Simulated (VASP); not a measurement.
Hf: energy against strain

Hf (hcp, P6_3/mmc, 22.241 Å³/atom and stress up to 0.25 GPa in the relaxed cell, c along z) under a strain ε along c (axis z), the other axes held. r2SCAN in VASP (plane waves, PAW), 480 eV, 18×18×10 Γ-centred mesh, Methfessel-Paxton smearing 0.10 eV; ions are relaxed, or left where forces stay under 0.02 eV/Å, within the symmetry of each cell.

Here s stands for strain and y for E less E0.

| strain (%) | E less E0 (meV/atom) |
|---|---|
| -3.00 | ? |
| -1.50 | 2.78 |
| -1.00 | 1.12 |
| -0.50 | 0.21 |
| 0.00 | 0.00 |
| 0.50 | 0.48 |
| 1.00 | 1.69 |
| 1.50 | 3.61 |

Q: Fit y against s with a parabola, and predict the withheld value at s = -3.00.

A: Least squares gives y = -0.010 + 0.2786·s + 1.4229·s². Residuals (row less fit): 0.006, -0.014, 0.004, 0.010, -0.005, -0.002, 0.001; standard error 0.010 (degrees of freedom: 4). Twice the quadratic coefficient over the volume, 2 × 1.4229 meV × 10⁴ × 0.1602 / 22.241 Å³, is the elastic constant C33 = about 210 GPa. At the withheld row, y = -0.010 + 0.2786 × (-3.0) + 1.4229 × (-3.0)² = 11.960 meV/atom. The calculation gives 12.65 meV/atom, 0.690 meV/atom above the prediction (5.5 % of the range of y in the table). The row lies outside the fitted rows, so this is an extrapolation. From the scatter of the fitted rows alone, a prediction at this place has a standard error of 0.038 meV/atom, so the miss is 18.2 times that.

A polynomial of degree 3 through the 11 other runs of the series gives 12.49 there, so most of the miss is curvature that the fit leaves out. In a metal these values are sensitive to mesh and smearing; energies are taken to zero smearing, stresses follow the free energy. Rows are the converged runs of the series near zero and its far end, less any whose ions stayed unrelaxed beside relaxed ones; series whose fitted rows scatter by over a few per cent of the range, as at a crossing or softening among them, aren't shown in this form. Most that stay on the fit to the last digits aren't either.
